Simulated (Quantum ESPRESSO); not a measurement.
## Short convergence ladders for Ge (Imma, 2 atoms in the cell)

```
Ge
1.0
   -2.50838     2.66412     1.44413
    2.50838    -2.66412     1.44413
    2.50838     2.66412    -1.44413
Ge
2
Direct
  0.20325   0.95325   0.25000
  0.81406   0.06406   0.75000
```

Base method: PBE, PSlibrary PAW (PBE) pseudopotentials (plane waves; Quantum ESPRESSO).

Base settings: ecutwfc = 30 Ry; ecutrho = 180 Ry; occupations = smearing; smearing = fd; degauss = 0.0073499 Ry; potentials = {Ge: Ge.pbe-n-kjpaw_psl.1.0.0.UPF}; K_POINTS = automatic 11 11 11 0 0 0; conv_thr = 1e-11 Ry; mixing_beta = 0.4.

The count of work is k-points × plane waves × bands × iterations; it is no time. Core times come from one kind of shared machine, to one figure; runs under 30 s give none.

**The k-point mesh at a smearing width of 0.02 eV**

In this ladder: degauss = 0.00147 Ry.

Only quantities that move along the ladder and can be compared are tabulated.

| K_POINTS | free energy less the last step's (meV/atom) | pressure (GPa) | largest difference of a force vector from the last step's (eV/Å) | count of work / last | core time / last (rough) |
|---|---|---|---|---|---|
| automatic 5 5 5 0 0 0 | 21.14 | 0.92 | 0.025 | 0.012 | – |
| automatic 6 6 6 0 0 0 | -3.76 | 0.76 | 0.031 | 0.021 | – |
| automatic 7 7 7 0 0 0 | -15.11 | -0.64 | 0.039 | 0.029 | – |
| automatic 8 8 8 0 0 0 | -2.10 | 0.01 | 0.019 | 0.049 | – |
| automatic 10 10 10 0 0 0 | 3.74 | 0.01 | 0.025 | 0.078 | – |
| automatic 14 14 14 0 0 0 | 0.35 | 0.01 | 0.003 | 0.19 | 0.2 |
| automatic 21 21 21 0 0 0 | -0.08 | 0.02 | 0.002 | 0.61 | 0.4 |
| automatic 25 25 25 0 0 0 | 0.00 | 0.02 | 0.000 | 1.0 | 1 |

Coarsest K_POINTS that holds the free energy within 1 meV/atom of the last step, with all finer ones: automatic 14 14 14 0 0 0, at 0.19 of the last step's count of work and about 0.2 of the last step's time; the step before is off by 3.7 meV/atom.

Coarsest K_POINTS that holds the forces within 0.01 eV/Å of the last step, with all finer ones: automatic 14 14 14 0 0 0, at 0.19 of the last step's count of work and about 0.2 of the last step's time; the step before is off by 0.025 eV/Å.

Coarsest K_POINTS that holds the pressure within 0.1 GPa of the last step, with all finer ones: automatic 8 8 8 0 0 0, at 0.049 of the last step's count of work; the step before is off by 0.66 GPa.

**The width of Gaussian smearing**

In this ladder: smearing = gauss; K_POINTS = automatic 18 18 18 0 0 0.

Narrow widths need finer meshes than wide ones, so the last steps can hold mesh noise.

Only quantities that move along the ladder and can be compared are tabulated; pressure and forces are left out, as mesh noise rules them at narrow widths.

```csv
degauss,free energy less the last step's (meV/atom),energy extrapolated to zero width less the last step's (meV/atom)
0.073499 Ry,-105.91,2.43
0.036749 Ry,-25.61,0.28
0.02205 Ry,-9.02,-0.08
0.0147 Ry,-3.91,-0.10
0.0073499 Ry,-0.81,-0.03
0.0036749 Ry,0.00,0.00
```

Widest degauss that holds the energy extrapolated to zero width within 0.5 meV/atom of the last step, with all finer ones: 0.036749 Ry; the step before is off by 2.4 meV/atom.

Widest degauss that holds the free energy within 2 meV/atom of the last step, with all finer ones: 0.0073499 Ry; the step before is off by 3.9 meV/atom.

The extrapolation to zero width removes most of the smearing's effect on the energy.

**The SCF threshold**

The mesh stays at the base's, so the ladder's end is converged at best in this setting alone.

Only quantities that move along the ladder and can be compared are tabulated.

| conv_thr | free energy less the last step's (meV/atom) | pressure (GPa) | count of work / last |
|---|---|---|---|
| 0.0073 Ry | 2.01 | -1.40 | 0.10 |
| 0.00073 Ry | 0.03 | 0.25 | 0.30 |
| 7.3e-05 Ry | 0.03 | 0.25 | 0.30 |
| 7.3e-06 Ry | 0.00 | 0.15 | 0.40 |
| 7.3e-07 Ry | 0.00 | 0.15 | 0.40 |
| 7.3e-09 Ry | 0.00 | 0.16 | 0.60 |
| 1e-11 Ry | 0.00 | 0.16 | 0.80 |
| 7.3e-12 Ry | 0.00 | 0.16 | 0.90 |
| 7.3e-14 Ry | 0.00 | 0.16 | 1.0 |

Coarsest conv_thr that holds the pressure within 0.2 GPa of the last step, with all finer ones: 0.00073 Ry, at 0.30 of the last step's count of work; the step before is off by 1.6 GPa.

Coarsest conv_thr that holds the free energy within 1 meV/atom of the last step, with all finer ones: 0.00073 Ry, at 0.30 of the last step's count of work; the step before is off by 2.0 meV/atom.

On the base run: the starting cell comes from a database of computed structures (which also holds hypothetical and non-ambient phases and stackings), without a prior relaxation at this level. Its lattice was rescaled by up to half a per cent. One atom was moved a little off its site on purpose.

Left out of this page: 2 runs of the series outside the window shown, repeating another row's setting, or not comparable.
